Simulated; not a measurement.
Adsorption energy and surface dipole of Cl on the 1x1 (111) surface of fcc Ni, ferromagnetic, one in a 2x1 cell, started at the site 'bridge Ni-Ni (span 2.5 Å)', worked from the runs' numbers; total energies count from the potentials' own zero.

The numbers are results of PBE (plane waves to 420 eV, PAW), not measurements.

Slab: 9 atoms, 6.0 Å thick at the start under the adsorbate (thin: gaps and levels are the slab's own); k 7x14x1, smearing 0.1 eV, dipole-corrected; 4 atoms held, the rest relaxed; symmetry of the start imposed; spin-polarised, no spin-orbit, no U, no dispersion correction. At the end it is bonded to 3 Ni. In PBE it is, or lies within 0.03 eV of, the lowest of the starts that converged.

| quantity | value |
|---|---|
| slab with the adsorbate | -47795.428 eV |
| clean slab, same cell and mesh | -46715.169 eV |
| reference, ½ Cl2(g) | -1079.444 eV |
| area of the cell | 10.73 Å² |
| change of the step from the bottom to the top vacuum level | -0.295 eV |

**Question.** What is the adsorption energy against this reference?

**Answer.** E(slab + adsorbate) − E(slab) − E(reference) = -0.81 eV, so in this state the adsorbate is more stable than in the reference, at a coverage of 9.32 a nm². The Cl atoms stand only 2.5 Å apart along the short side of the cell, far closer than non-bonded Cl atoms normally sit, so this energy and the dipole below are those of a strongly crowded layer, not of isolated Cl on Ni.

**Question.** What dipole does adsorption add to the slab along the outward normal (Helmholtz relation, ε₀ = 0.005526 e/(V·Å))?

**Answer.** p = −ε₀·A·ΔV = 0.017 e·Å = 0.08 D; its positive end points to the vacuum, which lowers the vacuum level.
